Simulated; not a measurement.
Consider a periodic stack without vacuum, bcc W (0 0 1) on zinc-blende InSb (0 0 1) (film strained to the substrate, started from cuts of the bulks and a machine-learned relaxation; slabs In4Sb4 and W12, which can lie off the formulas): substrate slab In4Sb4, film W12, surface cells [[1, 0], [1, 1]] and [[-1, 1], [-1, -1]], film strained by +4.2 and +4.2 %, outermost planes Sb/In and W/W as cut, which need not be the usual terminations and can put a slab off its formula. Its start:

```yaml
crystal:
  lattice:
    - [4.69343, 0.00000, 0.02145]
    - [0.00000, 4.69343, -0.03177]
    - [2.52990, 0.62294, 21.07095]
  atoms:
    - { symbol: In, position: [0.94116, 0.95176, 0.24792] }
    - { symbol: In, position: [0.76531, 0.42976, 0.04919] }
    - { symbol: In, position: [0.06048, 0.98046, 0.52966] }
    - { symbol: In, position: [0.16237, 0.40911, 0.39573] }
    - { symbol: Sb, position: [0.96501, 0.45878, 0.17407] }
    - { symbol: Sb, position: [0.27811, 0.93211, 0.03997] }
    - { symbol: Sb, position: [0.55767, 0.48337, 0.53660] }
    - { symbol: Sb, position: [0.40518, 0.91596, 0.33505] }
    - { symbol: W, position: [0.97680, 0.96687, 0.67905] }
    - { symbol: W, position: [0.47643, 0.46730, 0.67983] }
    - { symbol: W, position: [0.01388, 0.47306, 0.61401] }
    - { symbol: W, position: [0.51363, 0.97457, 0.61392] }
    - { symbol: W, position: [0.89506, 0.95292, 0.82285] }
    - { symbol: W, position: [0.39522, 0.45291, 0.82288] }
    - { symbol: W, position: [0.93384, 0.45959, 0.75458] }
    - { symbol: W, position: [0.43334, 0.95962, 0.75451] }
    - { symbol: W, position: [0.81810, 0.93895, 0.96363] }
    - { symbol: W, position: [0.31553, 0.43942, 0.96321] }
    - { symbol: W, position: [0.85238, 0.44553, 0.89838] }
    - { symbol: W, position: [0.35425, 0.94587, 0.89747] }
```

The start was prepared with a machine-learned potential, and the result is one local minimum, with the in-plane cell held and forces under 0.04 eV/Å; the film can end far from its bulk form.

Method: PBE (plane waves to 420 eV, PAW). No spin–orbit coupling; the runs are not spin-polarised. Its k-point mesh 7×7×1, Fermi–Dirac width 0.05 eV.

Task: Predict the relaxed interface.

Result: 
```
Quantity                                                                                   Value
-------------------------------------------------------------------------------  ---------------
interface area                                                                           22.0 Å²
period                                                                                   21.05 Å
heights between the nearest atoms of the two slabs at the two interfaces         1.80 and 1.79 Å
In–W contacts across the interfaces within 1.22 times the sum of covalent radii  10, mean 3.05 Å
Sb–W contacts across the interfaces within 1.22 times the sum of covalent radii  10, mean 3.00 Å
```
